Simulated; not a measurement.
fcc Yb was calculated with PBE+SOC (plane waves, PAW).

Numerical settings: plane-wave cutoff 520 eV, 18×18×18 k mesh, Fermi–Dirac smearing 0.05 eV, PAW data made under PBE.

The cell is scaled about its equilibrium volume:

```csv
V (Å³/atom),P (GPa)
32.225,1.35
32.911,0.85
33.596,0.39
34.282,-0.02
34.967,-0.39
35.653,-0.73
36.339,-1.05
```
